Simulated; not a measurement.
Structures of equal composition on the (000-1) surface of 4H silicon carbide (C plane on top): (√3x√3)R30° C adatom at H3; (√3x√3)R30° C adatom at T4. The slabs share one bottom face, and each structure is named by its start. These are constructed structures in small cells; real faces may alloy, dewet or reconstruct in larger ones, and not all known structures of the face are among them. Slabs of about 11 Å with all that they carry, Fermi-Dirac smearing of 0.025 eV. Bottom of the slabs: H caps. Relaxed from the named starts with such symmetry as they have, on meshes of like density; energies extrapolated to zero smearing; no spin-orbit coupling, no U. Spin-polarised runs, if any, are marked in brackets, and their order is one that fits the cell; the others ran without spin. Where a second, spin-polarised start was run, the lower counts.

Host crystal: 4H silicon carbide, with a band gap (PBE, scalar-relativistic without spin-orbit coupling).

Level of theory: r2SCAN, at the PBE geometry (plane waves to 500 eV, PAW).

Task: Order them by energy per 1x1 cell (lowest first) at the level r2SCAN, at the PBE geometry.

Result: (√3x√3)R30° C adatom at T4 (0.000 eV (3 C–C bonds formed) [spin, 1.0 μB a cell], gap 1.36 eV on the mesh), (√3x√3)R30° C adatom at H3 (0.274 eV (3 C–C bonds formed) [spin start, no net moment], no gap over 0.04 eV on the mesh)
